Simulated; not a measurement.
SiC under load (space group I-4m2), PBE with spin-orbit coupling, rigid bands. Condition of this run: biaxial stress in (001) of 5 GPa (compression positive) (the target of the relaxation). Band gap 1.24 eV, N_c = 9.61e18 cm⁻³ and N_v = 7.69e19 cm⁻³ at 300 K, conductivity masses along x (a = (0.00, 2.15, 2.20) Å; b = (2.15, 0.00, 2.20) Å; c = (2.15, 2.15, 0.00) Å) of 0.344 mₑ (electrons) and 0.599 mₑ (holes). Take k_BT = 0.02585 eV.

Problem. What thermal injection velocity √(2k_BT/πm) limits a ballistic channel along the direction named?

Solution. 9.17e6 cm/s for electrons and 6.95e6 cm/s for holes, a ratio of √(m_h/m_e) = 1.32, for dilute carriers.

Problem. Find the intrinsic carrier density and the intrinsic Fermi level.

Solution. n_i = √(N_c N_v) exp(−E_g/2k_BT) = 2.72e19 × exp(−23.98) = 1.0e9 cm⁻³. The level lies (k_BT/2) ln(N_v/N_c) = 27 meV from mid-gap (positive towards the conduction band). Each 0.1 eV added to the gap lowers n_i by a factor of 6.9.

Problem. A film of it is 3 nm thick, with its normal along the direction named. Estimate the confinement energies in an infinite well.

Solution. ħ²π²/(2m t²) = 0.376 eV·nm²/(m/mₑ × t²) gives 121 meV for electrons and 69.8 meV for holes, so the gap would widen to about 1.43 eV. Finite barriers and nonparabolic bands lower this, and with several valleys or bands the heaviest mass along the normal sets the lowest level, not this average.

Rigid bands with the computed gap; masses take one relaxation time for all states. Geometry: cell and atoms relaxed with PBEsol.
